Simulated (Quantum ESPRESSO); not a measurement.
A self-consistent single point of a (001) slab of W2C (cut from a parent of space group no. 164; 6 atoms in the cell) with Quantum ESPRESSO

Method: LDA (PZ), GBRV 1.5 ultrasoft (LDA) pseudopotentials (plane waves; Quantum ESPRESSO).

The input file:

```fortran
&control
   calculation = 'scf',
   prefix = 'scf',
   outdir = './tmp',
   pseudo_dir = './',
   tprnfor = .true.,
   tefield = .true.,
   dipfield = .true.,
/
&system
   ibrav = 4,
   celldm(1) = 5.8537672878,
   celldm(3) = 6.511356367990,
   nat = 6,
   ntyp = 2,
   ecutwfc = 40,
   ecutrho = 320,
   occupations = 'smearing',
   smearing = 'cold',
   degauss = 0.0073499,
   edir = 3,
   emaxpos = 0.970,
   eopreg = 0.05,
   eamp = 0.0,
/
&electrons
   conv_thr = 1e-10,
   mixing_beta = 0.5,
/
ATOMIC_SPECIES
W    183.8400  w_lda_v1.2.uspp.F.UPF
C     12.0110  c_lda_v1.2.uspp.F.UPF
ATOMIC_POSITIONS angstrom
W     0.0000000000    1.7884465243    8.3048974843
W     1.5488401233    0.8942232621    5.9999996470
W     0.0000000000    1.7884465243   12.9832916690
W     1.5488401233    0.8942232621   10.6784946822
C     0.0000000000    0.0000000000    9.4917061683
C     0.0000000000    0.0000000000   14.1701003530
K_POINTS automatic
7 7 1  0 0 0
```

Output (repeated stretches shortened):

```
     Presently no symmetry can be used with electric field
     G-vector sticks info
     --------------------
     sticks:   dense  smooth     PW     G-vecs:    dense   smooth      PW
     Sum         757     379    121               109357    38715    7299

     bravais-lattice index     =            4
     lattice parameter (alat)  =       5.8538  a.u.
     unit-cell volume          =    1131.1194 (a.u.)^3
     number of atoms/cell      =            6
     number of atomic types    =            2
     number of electrons       =        64.00
     number of Kohn-Sham states=           38
     kinetic-energy cutoff     =      40.0000  Ry
     charge density cutoff     =     320.0000  Ry
     scf convergence threshold =      1.0E-10
     mixing beta               =       0.5000
     number of iterations used =            8  plain     mixing
     Exchange-correlation= SLA  PZ   NOGX NOGC
                           (   1   1   0   0   0   0   0)

     crystal axes: (cart. coord. in units of alat)
               a(1) = (   1.000000   0.000000   0.000000 )
               a(2) = (  -0.500000   0.866025   0.000000 )
               a(3) = (   0.000000   0.000000   6.511356 )

     reciprocal axes: (cart. coord. in units 2 pi/alat)
               b(1) = (  1.000000  0.577350 -0.000000 )
               b(2) = (  0.000000  1.154701  0.000000 )
               b(3) = (  0.000000 -0.000000  0.153578 )

     ./w_lda_v1.2.uspp.F.UPF
     Pseudo is Ultrasoft + core correction, Zval = 14.0
     Using radial grid of  923 points,  8 beta functions with:
     Q(r) pseudized with  6 coefficients,  rinner =    1.350   1.350   1.350
                                                       1.350   1.350   1.350
                                                       1.350

     ./c_lda_v1.2.uspp.F.UPF
     Pseudo is Ultrasoft + core correction, Zval =  4.0
     Using radial grid of  721 points,  4 beta functions with:
     Q(r) pseudized with  8 coefficients,  rinner =    1.100   1.100   1.100

     atomic species   valence    mass     pseudopotential
     W                14.00   183.84000     W ( 1.00)
     C                 4.00    12.01100     C ( 1.00)

     No symmetry found

   Cartesian axes

     site n.     atom                  positions (alat units)
         1        W      tau(   1) = (   0.0000000   0.5773503   2.6810054  )
         2        W      tau(   2) = (   0.5000000   0.2886751   1.9369332  )
         3        W      tau(   3) = (   0.0000000   0.5773503   4.1912950  )
         4        W      tau(   4) = (   0.5000000   0.2886751   3.4472553  )
         5        C      tau(   5) = (   0.0000000   0.0000000   3.0641336  )
         6        C      tau(   6) = (   0.0000000   0.0000000   4.5744232  )

     number of k points=    25  Marzari-Vanderbilt smearing, width (Ry)=  0.0073
                       cart. coord. in units 2pi/alat
        k(    1) = (   0.0000000   0.0000000   0.0000000), wk =   0.0408163
        k(    2) = (   0.0000000   0.1649572   0.0000000), wk =   0.0816327
        k(    3) = (   0.0000000   0.3299144   0.0000000), wk =   0.0816327
   [... 22 lines left out ...]

     Dense  grid:   109357 G-vectors     FFT dimensions: (  36,  36, 225)

     Smooth grid:    38715 G-vectors     FFT dimensions: (  24,  24, 160)

     Initial potential from superposition of free atoms

     starting charge      63.5988, renormalised to      64.0000

     negative rho (up, down):  2.475E-01 0.000E+00

     Adding external electric field

     Computed dipole along edir(3) :
        Dipole               -0.2228 Ry au,         -0.5662 Debye
        Dipole field         -0.0025 Ry au,

        Potential amp.        0.1792 Ry
        Total length         36.2102 bohr

     Self-consistent Calculation

     iteration #  1     ecut=    40.00 Ry     beta= 0.50
     Davidson diagonalization with overlap
     ethr =  1.00E-02,  avg # of iterations =  2.0

     negative rho (up, down):  2.505E-01 0.000E+00

     Adding external electric field

     Computed dipole along edir(3) :
        Dipole                2.1563 Ry au,          5.4808 Debye
        Dipole field          0.0240 Ry au,

        Potential amp.       -1.7349 Ry
        Total length         36.2102 bohr

     total energy              =    -658.20770104 Ry
     estimated scf accuracy    <       2.38112745 Ry

     iteration #  2     ecut=    40.00 Ry     beta= 0.50
     Davidson diagonalization with overlap
     ethr =  3.72E-03,  avg # of iterations =  8.0

     negative rho (up, down):  2.510E-01 0.000E+00

     Adding external electric field

     Computed dipole along edir(3) :
        Dipole               -0.9541 Ry au,         -2.4251 Debye
        Dipole field         -0.0106 Ry au,

        Potential amp.        0.7676 Ry
        Total length         36.2102 bohr

     total energy              =    -651.49643671 Ry
     estimated scf accuracy    <     538.96358807 Ry

     iteration #  3     ecut=    40.00 Ry     beta= 0.50
     Davidson diagonalization with overlap
     ethr =  3.72E-03,  avg # of iterations =  9.2

     negative rho (up, down):  2.523E-01 0.000E+00

     Adding external electric field

     Computed dipole along edir(3) :
        Dipole               -0.3930 Ry au,         -0.9990 Debye
        Dipole field         -0.0044 Ry au,

        Potential amp.        0.3162 Ry
        Total length         36.2102 bohr

     total energy              =    -657.80748356 Ry
     estimated scf accuracy    <      53.62749728 Ry

   [... 16 blocks of this kind left out ...]

     iteration # 20     ecut=    40.00 Ry     beta= 0.50
     Davidson diagonalization with overlap
     ethr =  4.79E-12,  avg # of iterations =  4.8

     negative rho (up, down):  2.582E-01 0.000E+00

     Adding external electric field

     Computed dipole along edir(3) :
        Dipole               -0.1429 Ry au,         -0.3633 Debye
        Dipole field         -0.0016 Ry au,

        Potential amp.        0.1150 Ry
        Total length         36.2102 bohr

     total energy              =    -659.55440523 Ry
     estimated scf accuracy    <          1.7E-09 Ry

     iteration # 21     ecut=    40.00 Ry     beta= 0.50
     Davidson diagonalization with overlap
     ethr =  2.68E-12,  avg # of iterations =  2.0

     negative rho (up, down):  2.582E-01 0.000E+00

     Adding external electric field

     Computed dipole along edir(3) :
        Dipole               -0.1429 Ry au,         -0.3633 Debye
        Dipole field         -0.0016 Ry au,

        Potential amp.        0.1150 Ry
        Total length         36.2102 bohr

     End of self-consistent calculation

          k = 0.0000 0.0000 0.0000 (  4787 PWs)   bands (ev):

   -68.4189 -68.3190 -67.9319 -67.8906 -32.8456 -32.4545 -32.4502 -32.4502
   -32.3512 -32.3512 -32.0502 -31.9236 -31.8715 -31.8715 -31.7707 -31.7707
    -7.6140  -4.7211  -2.1789   0.2067   0.9256   0.9256   1.6177   3.2172
     3.7084   3.7084   4.4416   4.5329   4.5329   5.1997   5.6322   5.6322
     6.1137   6.4145   6.4145   7.1937   7.1937   7.8580

          k = 0.0000 0.1650 0.0000 (  4804 PWs)   bands (ev):

   -68.4138 -68.3148 -67.9279 -67.8863 -32.8186 -32.5657 -32.4757 -32.4475
   -32.4059 -32.3663 -32.0442 -31.9610 -31.9092 -31.8897 -31.8364 -31.7875
    -7.2997  -4.3817  -1.6326   0.0343   0.9132   1.0270   1.8108   3.0499
     3.3268   3.8484   4.0062   4.1145   4.8883   5.2125   5.4037   5.6501
     5.8094   6.2969   6.5053   7.2697   7.3445   7.9868

   [... 23 blocks of this kind left out ...]

     the Fermi energy is     6.2490 ev

!    total energy              =    -659.55440523 Ry
     estimated scf accuracy    <          9.3E-11 Ry
     smearing contrib. (-TS)   =      -0.00022806 Ry
     internal energy E=F+TS    =    -659.55417718 Ry

     The total energy is F=E-TS. E is the sum of the following terms:
     one-electron contribution =   -3204.79888568 Ry
     hartree contribution      =    1606.42695422 Ry
     xc contribution           =    -170.46541701 Ry
     ewald contribution        =    1109.28294430 Ry
     electric field correction =       0.00022699 Ry

     convergence has been achieved in  21 iterations

     negative rho (up, down):  2.582E-01 0.000E+00

     Forces acting on atoms (cartesian axes, Ry/au):

     atom    1 type  1   force =     0.00000008    0.00000006   -0.02748322
     atom    2 type  1   force =    -0.00000003   -0.00000000    0.07373259
     atom    3 type  1   force =    -0.00000003    0.00000007    0.14892836
     atom    4 type  1   force =     0.00000005   -0.00000010   -0.02216111
     atom    5 type  2   force =    -0.00000005   -0.00000001   -0.00826026
     atom    6 type  2   force =    -0.00000001   -0.00000002   -0.16475637

     Total force =     0.236803     Total SCF correction =     0.000065

   JOB DONE.
```

The run converged in 21 iterations.

The starting cell comes from a database of computed structures (which also holds hypothetical and non-ambient phases and stackings), without a prior relaxation at this level. The slab is cut from that crystal, and its faces are unrelaxed. Its lattice was rescaled in the plane by a random factor within 2.5 % of one. Spin polarisation is off. Forces in this geometry exceed 1 eV/Å.

Cost on one core of a shared machine: roughly 2 min.
